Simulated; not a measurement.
Structure of molten Si₃₀N₄₄Hf₃ (periodic cell): The frame is taken from the liquid, at a set temperature of 3300 K (mean kinetic temperature of the stretch 3264 K), run with the CHGNet potential and a short-range wall. N atoms were pushed apart under 1.9 Å during the dynamics, to hinder bonds among them. The volume is set by the preparation, not predicted. It is a model cell: composition and starting density were chosen by hand, and all elements were melted together. Levels lie close to the Fermi energy in this frame, and no moments were tried. The stretch lasted under a few ps.

```yaml
crystal:
  lattice:
    - [9.54683, 0.00000, 0.00000]
    - [0.00000, 9.54683, 0.00000]
    - [0.00000, 0.00000, 9.54683]
  atoms:
    - { symbol: Si, position: [0.03936, 0.67832, 0.81358] }
    - { symbol: Si, position: [0.26931, 0.22293, 0.91111] }
    - { symbol: Si, position: [0.00272, 0.38798, 0.31138] }
    - { symbol: Si, position: [0.76873, 0.99603, 0.01974] }
    - { symbol: Si, position: [0.42928, 0.70745, 0.41455] }
    - { symbol: Si, position: [0.31292, 0.95569, 0.74992] }
    - { symbol: Si, position: [0.13752, 0.89771, 0.31951] }
    - { symbol: Si, position: [0.88490, 0.89622, 0.54034] }
    - { symbol: Si, position: [0.12823, 0.43674, 0.96855] }
    - { symbol: Si, position: [0.62748, 0.95748, 0.71848] }
    - { symbol: Si, position: [0.76967, 0.15939, 0.73227] }
    - { symbol: Si, position: [0.20931, 0.74310, 0.59257] }
    - { symbol: Si, position: [0.30047, 0.48500, 0.27958] }
    - { symbol: Si, position: [0.87295, 0.46342, 0.77103] }
    - { symbol: Si, position: [0.63092, 0.32623, 0.99633] }
    - { symbol: Si, position: [0.41958, 0.14862, 0.54765] }
    - { symbol: Si, position: [0.48329, 0.39870, 0.73513] }
    - { symbol: Si, position: [0.79595, 0.73060, 0.78540] }
    - { symbol: Si, position: [0.50793, 0.08290, 0.96500] }
    - { symbol: Si, position: [0.32349, 0.89853, 0.04479] }
    - { symbol: Si, position: [0.48997, 0.66253, 0.72494] }
    - { symbol: Si, position: [0.03651, 0.16026, 0.15077] }
    - { symbol: Si, position: [0.75188, 0.14011, 0.32458] }
    - { symbol: Si, position: [0.09317, 0.93120, 0.93015] }
    - { symbol: Si, position: [0.56470, 0.37552, 0.29156] }
    - { symbol: Si, position: [0.62783, 0.89336, 0.25561] }
    - { symbol: Si, position: [0.76934, 0.38534, 0.48487] }
    - { symbol: Si, position: [0.32780, 0.59480, 0.98344] }
    - { symbol: Si, position: [0.35053, 0.14347, 0.30040] }
    - { symbol: Si, position: [0.68087, 0.66553, 0.49527] }
    - { symbol: N, position: [0.95154, 0.84064, 0.33223] }
    - { symbol: N, position: [0.74947, 0.57071, 0.84722] }
    - { symbol: N, position: [0.14544, 0.12536, 0.00369] }
    - { symbol: N, position: [0.95276, 0.00029, 0.06163] }
    - { symbol: N, position: [0.33605, 0.28996, 0.62721] }
    - { symbol: N, position: [0.26095, 0.32741, 0.36305] }
    - { symbol: N, position: [0.77662, 0.54799, 0.40983] }
    - { symbol: N, position: [0.20904, 0.74893, 0.92125] }
    - { symbol: N, position: [0.34462, 0.76787, 0.69488] }
    - { symbol: N, position: [0.05165, 0.65497, 0.61735] }
    - { symbol: N, position: [0.51134, 0.59990, 0.54371] }
    - { symbol: N, position: [0.03006, 0.99005, 0.50871] }
    - { symbol: N, position: [0.41393, 0.27784, 0.23064] }
    - { symbol: N, position: [0.46965, 0.26897, 0.90423] }
    - { symbol: N, position: [0.59091, 0.78172, 0.38316] }
    - { symbol: N, position: [0.71377, 0.00326, 0.39839] }
    - { symbol: N, position: [0.62072, 0.28352, 0.66243] }
    - { symbol: N, position: [0.63089, 0.78765, 0.76685] }
    - { symbol: N, position: [0.27119, 0.43342, 0.09465] }
    - { symbol: N, position: [0.17084, 0.85123, 0.11662] }
    - { symbol: N, position: [0.35728, 0.05032, 0.89323] }
    - { symbol: N, position: [0.44472, 0.53126, 0.83741] }
    - { symbol: N, position: [0.28018, 0.80151, 0.41829] }
    - { symbol: N, position: [0.77982, 0.27447, 0.87829] }
    - { symbol: N, position: [0.44824, 0.55625, 0.31982] }
    - { symbol: N, position: [0.80344, 0.74619, 0.58588] }
    - { symbol: N, position: [0.67196, 0.84357, 0.10156] }
    - { symbol: N, position: [0.68349, 0.11268, 0.12175] }
    - { symbol: N, position: [0.79078, 0.00021, 0.66710] }
    - { symbol: N, position: [0.61605, 0.43915, 0.12921] }
    - { symbol: N, position: [0.63934, 0.02949, 0.87741] }
    - { symbol: N, position: [0.43252, 0.99620, 0.15543] }
    - { symbol: N, position: [0.88963, 0.38271, 0.60435] }
    - { symbol: N, position: [0.62626, 0.27257, 0.40936] }
    - { symbol: N, position: [0.99587, 0.52468, 0.88367] }
    - { symbol: N, position: [0.19463, 0.06470, 0.66484] }
    - { symbol: N, position: [0.15680, 0.11709, 0.29047] }
    - { symbol: N, position: [0.99791, 0.35874, 0.13394] }
    - { symbol: N, position: [0.43370, 0.73054, 0.04803] }
    - { symbol: N, position: [0.92887, 0.21422, 0.31827] }
    - { symbol: N, position: [0.92451, 0.81197, 0.87780] }
    - { symbol: N, position: [0.11411, 0.54470, 0.27597] }
    - { symbol: N, position: [0.21070, 0.36276, 0.85805] }
    - { symbol: N, position: [0.47903, 0.99903, 0.63468] }
    - { symbol: Hf, position: [0.97985, 0.68459, 0.21250] }
    - { symbol: Hf, position: [0.02470, 0.18866, 0.60884] }
    - { symbol: Hf, position: [0.66068, 0.64412, 0.02911] }
```

All values below come from PBE, scalar-relativistic without spin-orbit coupling (plane waves to 420 eV, PAW). Sampling: the zone centre alone; Fermi-Dirac width 0.1 eV; no spin polarisation. One k-point is coarse where levels lie close to the Fermi energy, as here: forces can move by some tenths of an eV/Å on a denser mesh.

What static pressure (without the ions' kinetic part) does the frame have on this sampling and cutoff?

38.5 kbar

What forces act on the atoms?


| atom | Fx | Fy | Fz |
|---|---|---|---|
| Si1 | 4.40 | 1.97 | -1.02 |
| Si2 | 2.39 | -4.75 | 2.30 |
| Si3 | 2.31 | -0.07 | -2.26 |
| Si4 | 1.47 | -0.48 | 1.51 |
| Si5 | 2.74 | -0.95 | -1.20 |
| Si6 | 0.90 | 0.09 | -3.95 |
| Si7 | -1.05 | 2.91 | 0.23 |
| Si8 | -1.82 | 0.78 | -3.34 |
| Si9 | -5.40 | 0.97 | 8.81 |
| Si10 | -2.37 | -2.03 | -1.50 |
| Si11 | -1.12 | 6.00 | 2.27 |
| Si12 | -3.01 | -0.67 | -2.59 |
| Si13 | -5.08 | -2.60 | -2.50 |
| Si14 | -2.21 | -4.38 | 1.67 |
| Si15 | 1.09 | -3.60 | -1.28 |
| Si16 | 0.17 | 0.39 | 0.39 |
| Si17 | -0.99 | -8.56 | -2.52 |
| Si18 | -1.49 | 1.68 | -3.76 |
| Si19 | 0.11 | 3.87 | 5.76 |
| Si20 | 3.00 | -2.56 | 1.91 |
| Si21 | 0.83 | 3.09 | -1.60 |
| Si22 | -0.25 | 0.29 | -1.60 |
| Si23 | 0.89 | 5.79 | -4.82 |
| Si24 | -3.16 | 1.87 | 3.92 |
| Si25 | -4.36 | 4.12 | -3.83 |
| Si26 | -1.22 | 4.31 | 4.04 |
| Si27 | -3.88 | 0.41 | -0.69 |
| Si28 | 1.20 | 0.66 | 0.34 |
| Si29 | -3.88 | -4.72 | 1.54 |
| Si30 | -1.42 | 0.77 | -2.37 |
| N31 | 1.62 | -0.29 | 0.94 |
| N32 | -0.08 | -0.92 | -1.46 |
| N33 | 1.51 | 0.93 | -1.15 |
| N34 | -3.03 | 0.19 | -1.01 |
| N35 | 1.83 | 0.97 | 0.62 |
| N36 | 0.76 | -0.01 | 0.28 |
| N37 | 0.15 | -3.00 | -1.85 |
| N38 | -2.66 | -3.01 | -2.66 |
| N39 | 0.58 | 1.87 | 1.58 |
| N40 | 3.05 | 1.85 | 2.65 |
| N41 | 1.30 | 0.30 | 6.05 |
| N42 | 1.21 | 0.27 | 1.09 |
| N43 | 2.21 | 4.64 | -1.18 |
| N44 | 1.59 | -0.64 | 2.39 |
| N45 | -1.46 | -1.33 | -0.01 |
| N46 | -0.59 | -6.15 | 0.60 |
| N47 | 0.53 | 0.94 | -0.11 |
| N48 | -3.90 | -1.79 | 1.50 |
| N49 | 1.09 | 4.83 | -1.72 |
| N50 | -2.29 | -0.26 | 3.79 |
| N51 | -2.00 | -4.36 | -0.30 |
| N52 | -0.04 | 2.72 | 0.97 |
| N53 | -2.92 | 0.03 | 1.23 |
| N54 | 0.48 | 2.72 | 0.27 |
| N55 | 0.04 | -1.25 | -1.71 |
| N56 | 1.45 | 0.58 | 2.80 |
| N57 | 4.22 | -1.12 | -3.06 |
| N58 | -0.39 | 3.61 | 1.75 |
| N59 | 0.79 | -0.52 | -0.91 |
| N60 | 1.85 | 1.65 | -0.81 |
| N61 | 4.51 | -0.84 | -0.23 |
| N62 | 0.73 | 1.14 | 0.23 |
| N63 | 3.22 | -0.47 | 3.05 |
| N64 | 4.99 | -1.21 | 0.80 |
| N65 | 1.09 | -0.09 | 0.46 |
| N66 | 0.55 | 0.23 | 0.99 |
| N67 | 2.35 | -3.98 | -0.35 |
| N68 | 1.52 | -1.35 | -2.92 |
| N69 | 0.62 | -0.81 | -0.62 |
| N70 | -3.55 | -0.11 | 3.15 |
| N71 | 0.83 | -1.12 | -1.00 |
| N72 | 0.64 | 0.64 | 2.66 |
| N73 | 0.40 | -0.16 | -8.34 |
| N74 | -1.52 | 0.87 | 0.43 |
| Hf75 | -0.89 | 0.28 | -2.08 |
| Hf76 | 2.91 | -0.91 | -2.25 |
| Hf77 | -4.10 | -0.18 | 1.61 |
(forces in eV/Å)
